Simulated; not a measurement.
A bare W wire along [110], 47 atoms a period, off equilibrium:

```xyz
47
Lattice="24.5000 0.0000 0.0000 0.0000 24.0000 0.0000 0.0000 0.0000 4.4831" Properties=species:S:1:pos:R:3 pbc="T T T"
W      5.5254    10.4150     0.0000
W      5.5254    12.0000     2.2415
W      5.5254    13.5850     0.0000
W      7.7669     7.2450     2.2415
W      7.7669     8.8300     0.0000
W      7.7669    10.4150     2.2415
W      7.7669    12.0000     0.0000
W      7.7669    13.5850     2.2415
W      7.7669    15.1700     0.0000
W      7.7669    16.7550     2.2415
W     10.0085     5.6600     2.2415
W     10.0085     7.2450     0.0000
W     10.0085     8.8300     2.2415
W     10.0085    10.4150     0.0000
W     10.0085    12.0000     2.2415
W     10.0085    13.5850     0.0000
W     10.0085    15.1700     2.2415
W     10.0085    16.7550     0.0000
W     10.0085    18.3400     2.2415
W     12.2500     5.6600     0.0000
W     12.2500     7.2450     2.2415
W     12.2500     8.8300     0.0000
W     12.2500    10.4150     2.2415
W     12.2500    12.0000     0.0000
W     12.2500    13.5850     2.2415
W     12.2500    15.1700     0.0000
W     12.2500    16.7550     2.2415
W     12.2500    18.3400     0.0000
W     14.4915     5.6600     2.2415
W     14.4915     7.2450     4.4831
W     14.4915     8.8300     2.2415
W     14.4915    10.4150     4.4831
W     14.4915    12.0000     2.2415
W     14.4915    13.5850     4.4831
W     14.4915    15.1700     2.2415
W     14.4915    16.7550     4.4831
W     14.4915    18.3400     2.2415
W     16.7331     7.2450     2.2415
W     16.7331     8.8300     4.4831
W     16.7331    10.4150     2.2415
W     16.7331    12.0000     4.4831
W     16.7331    13.5850     2.2415
W     16.7331    15.1700     4.4831
W     16.7331    16.7550     2.2415
W     18.9746    10.4150     4.4831
W     18.9746    12.0000     2.2415
W     18.9746    13.5850     4.4831
```

Computed with PBE (plane waves to 420 eV, PAW). Mesh 1×1×14. No spin polarisation, so a magnetic state wasn't tested. Periodic along z alone, with about 11 Å of vacuum beside it. An idealised model, cut from the bulk lattice. Values not marked SOC lack spin–orbit coupling. Fermi–Dirac width 0.05 eV.

Problem. What forces act on the atoms (eV/Å, in the order given)?

Solution. 
| atom | Fx | Fy | Fz |
|---|---|---|---|
| W1 | 1.780 | 1.435 | 0.000 |
| W2 | 1.554 | 0.000 | 0.000 |
| W3 | 1.780 | -1.435 | 0.000 |
| W4 | 2.368 | 1.174 | 0.000 |
| W5 | 0.048 | -0.202 | 0.000 |
| W6 | -1.394 | -0.188 | 0.000 |
| W7 | -1.841 | 0.000 | 0.000 |
| W8 | -1.394 | 0.188 | 0.000 |
| W9 | 0.048 | 0.202 | 0.000 |
| W10 | 2.368 | -1.174 | 0.000 |
| W11 | 0.501 | 2.792 | 0.000 |
| W12 | -0.303 | -1.815 | 0.000 |
| W13 | -0.921 | -0.526 | 0.000 |
| W14 | -0.146 | -0.116 | 0.000 |
| W15 | -0.212 | 0.000 | 0.000 |
| W16 | -0.146 | 0.116 | 0.000 |
| W17 | -0.921 | 0.526 | 0.000 |
| W18 | -0.303 | 1.815 | 0.000 |
| W19 | 0.501 | -2.792 | 0.000 |
| W20 | 0.000 | 1.595 | 0.000 |
| W21 | 0.000 | -2.020 | 0.000 |
| W22 | 0.000 | -0.156 | 0.000 |
| W23 | 0.000 | 0.005 | 0.000 |
| W24 | 0.000 | 0.000 | 0.000 |
| W25 | 0.000 | -0.005 | 0.000 |
| W26 | 0.000 | 0.156 | 0.000 |
| W27 | 0.000 | 2.020 | 0.000 |
| W28 | 0.000 | -1.595 | 0.000 |
| W29 | -0.501 | 2.792 | 0.000 |
| W30 | 0.303 | -1.815 | 0.000 |
| W31 | 0.921 | -0.526 | 0.000 |
| W32 | 0.146 | -0.116 | 0.000 |
| W33 | 0.212 | 0.000 | 0.000 |
| W34 | 0.146 | 0.116 | 0.000 |
| W35 | 0.921 | 0.526 | 0.000 |
| W36 | 0.303 | 1.815 | 0.000 |
| W37 | -0.501 | -2.792 | 0.000 |
| W38 | -2.368 | 1.174 | 0.000 |
| W39 | -0.048 | -0.202 | 0.000 |
| W40 | 1.394 | -0.188 | 0.000 |
| W41 | 1.841 | 0.000 | 0.000 |
| W42 | 1.394 | 0.188 | 0.000 |
| W43 | -0.048 | 0.202 | 0.000 |
| W44 | -2.368 | -1.174 | 0.000 |
| W45 | -1.780 | 1.435 | 0.000 |
| W46 | -1.554 | 0.000 | 0.000 |
| W47 | -1.780 | -1.435 | 0.000 |
